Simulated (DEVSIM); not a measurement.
Structure: TiN/HfO2/n-GaAs capacitor, at 300 K.

```tsv
layer (left to right)	material	thickness (nm)	Nd (cm⁻³)
1	HfO2	6.50	-
2	GaAs	1400	2.2e17
```

Metal gate on the left, work function 4.7 eV. Fixed charge at the semiconductor interface -2e11 cm⁻² (in units of +e); interface traps 2e12 cm⁻² eV⁻¹, uniform in energy, neutral level at 0.3 of the gap above the valence band.

The device is made up for the run: typed textbook-type constants, with dimensions and the other settings drawn at random. Values at 300 K.

| parameter | HfO2 | GaAs |
|---|---|---|
| gap (eV) | 5.7 | 1.424 |
| affinity (eV) | 2.5 | 4.07 |
| permittivity | 22 | 12.9 |
| Nc (cm⁻³) | - | 4.7e17 |
| Nv (cm⁻³) | - | 9e18 |

Model (solved in DEVSIM): 1D Poisson equation in equilibrium, Boltzmann statistics, complete ionisation; no quantum confinement or tunnelling. Metal contacts follow the ideal Schottky-Mott rule: no Fermi-level pinning, no interface dipoles.

The interface trap density was swept, all else fixed.

| interface trap density (cm^-2 eV^-1) | minimum of the low-frequency capacitance (μF/cm²) | threshold voltage (band bending 2φF) (V) |
|---|---|---|
| 0 | 0.128 | -0.80 |
| 1e10 | 0.129 | -0.80 |
| 1e11 | 0.143 | -0.80 |
| 3e11 | 0.171 | -0.80 |
| 1e12 | 0.267 | -0.81 |
| 2e12 | [?] | [?] |

Problem. Complete the blanks.

Solution. 
- 2e12, minimum of the low-frequency capacitance (μF/cm²): 0.394
- 2e12, threshold voltage (band bending 2φF) (V): -0.83
